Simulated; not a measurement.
(SrTiO3)2/(BaTiO3)6 cubic perovskite (001) superlattice on SrTiO3 (BaTiO3 held in this type, which need not be the stable form; untilted and non-polar, as the cell's symmetry holds it, where a distortion can lie lower), space group P4/mmm.

```yaml
crystal:
  lattice:
    - [3.93647, 0.00000, 0.00000]
    - [0.00000, 3.93647, 0.00000]
    - [0.00000, 0.00000, 32.37004]
  atoms:
    - { symbol: Sr, position: [0.00000, 0.00000, 0.99976] }
    - { symbol: O, position: [0.50000, 0.50000, 0.99972] }
    - { symbol: Ti, position: [0.50000, 0.50000, 0.06054] }
    - { symbol: O, position: [0.50000, 0.00000, 0.06054] }
    - { symbol: O, position: [0.00000, 0.50000, 0.06054] }
    - { symbol: Sr, position: [0.00000, 0.00000, 0.12132] }
    - { symbol: O, position: [0.50000, 0.50000, 0.12136] }
    - { symbol: Ti, position: [0.50000, 0.50000, 0.18192] }
    - { symbol: O, position: [0.50000, 0.00000, 0.18118] }
    - { symbol: O, position: [0.00000, 0.50000, 0.18118] }
    - { symbol: Ba, position: [0.00000, 0.00000, 0.24507] }
    - { symbol: O, position: [0.50000, 0.50000, 0.24522] }
    - { symbol: Ti, position: [0.50000, 0.50000, 0.30816] }
    - { symbol: O, position: [0.50000, 0.00000, 0.30814] }
    - { symbol: O, position: [0.00000, 0.50000, 0.30814] }
    - { symbol: Ba, position: [0.00000, 0.00000, 0.37130] }
    - { symbol: O, position: [0.50000, 0.50000, 0.37130] }
    - { symbol: Ti, position: [0.50000, 0.50000, 0.43436] }
    - { symbol: O, position: [0.50000, 0.00000, 0.43437] }
    - { symbol: O, position: [0.00000, 0.50000, 0.43437] }
    - { symbol: Ba, position: [0.00000, 0.00000, 0.49746] }
    - { symbol: O, position: [0.50000, 0.50000, 0.49746] }
    - { symbol: Ti, position: [0.50000, 0.50000, 0.56054] }
    - { symbol: O, position: [0.50000, 0.00000, 0.56054] }
    - { symbol: O, position: [0.00000, 0.50000, 0.56054] }
    - { symbol: Ba, position: [0.00000, 0.00000, 0.62362] }
    - { symbol: O, position: [0.50000, 0.50000, 0.62362] }
    - { symbol: Ti, position: [0.50000, 0.50000, 0.68672] }
    - { symbol: O, position: [0.50000, 0.00000, 0.68672] }
    - { symbol: O, position: [0.00000, 0.50000, 0.68672] }
    - { symbol: Ba, position: [0.00000, 0.00000, 0.74978] }
    - { symbol: O, position: [0.50000, 0.50000, 0.74978] }
    - { symbol: Ti, position: [0.50000, 0.50000, 0.81292] }
    - { symbol: O, position: [0.50000, 0.00000, 0.81294] }
    - { symbol: O, position: [0.00000, 0.50000, 0.81294] }
    - { symbol: Ba, position: [0.00000, 0.00000, 0.87601] }
    - { symbol: O, position: [0.50000, 0.50000, 0.87586] }
    - { symbol: Ti, position: [0.50000, 0.50000, 0.93917] }
    - { symbol: O, position: [0.50000, 0.00000, 0.93990] }
    - { symbol: O, position: [0.00000, 0.50000, 0.93990] }
```

Method: PBE (plane waves to 420 eV, PAW). Scalar-relativistic, without spin–orbit coupling; the runs are not spin-polarised; PBE gaps are too small against experiment. Its k-point mesh 6×6×1, Fermi–Dirac width 0.01 eV.

Task: List the levels next to the gap at Γ of this cell's own (folded) zone, from the top of the valence band (the table ends after a fixed count of bands, which can cut a degenerate set).

Result: 
```json
[
 {"band": "v4", "E − E_v (eV)": "-0.278"},
 {"band": "v3", "E − E_v (eV)": "-0.231"},
 {"band": "v2", "E − E_v (eV)": "-0.173"},
 {"band": "v1", "E − E_v (eV)": "-0.173"},
 {"band": "c1", "E − E_v (eV)": "1.768"},
 {"band": "c2", "E − E_v (eV)": "1.768"},
 {"band": "c3", "E − E_v (eV)": "1.816"},
 {"band": "c4", "E − E_v (eV)": "1.830"}
]
```
